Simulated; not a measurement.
The starting structures come from a database of crystals and need not be the phases stable at ambient conditions.

Given:

```
CELL_PARAMETERS angstrom
      8.47890    -0.03508     0.06363
     -2.05808     8.63756     0.02893
      2.05808    -2.00128     3.62988
ATOMIC_POSITIONS crystal
  Si 0.90972 0.76913 0.65910
  Si 0.09028 0.23087 0.34090
  Si 0.59028 0.26913 0.37916
  Si 0.40972 0.73087 0.62084
  H  0.77174 0.78015 0.01147
  H  0.22826 0.21985 0.98853
  H  0.72826 0.28015 0.04883
  H  0.27174 0.71985 0.95117
  H  0.87902 0.89118 0.56150
  H  0.12098 0.10882 0.43850
  H  0.62098 0.39118 0.72086
  H  0.37902 0.60882 0.27914
  H  0.44098 0.91527 0.68247
  H  0.55902 0.08473 0.31753
  H  0.05902 0.41527 0.64806
  H  0.94098 0.58473 0.35194
  F  0.09466 0.83224 0.72220
  F  0.90534 0.16776 0.27780
  F  0.40534 0.33224 0.44228
  F  0.59466 0.66776 0.55772
```

Space group of this cell: P2_1/c. The cell was relaxed by PBE-D3(BJ); by r2SCAN its mean pressure is -1.2 GPa.

Transport runs along the normal of the first two printed cell vectors.

The gap is the functional's own. No spin-orbit coupling. Mid-gap values are interpolated on the energy grid.

State the band gap and the smallest decay constant κ at mid-gap according to r2SCAN.

Gap 6.40 eV on a 4×8×8 mesh; κ = 0.569 1/Å, at the zone centre.
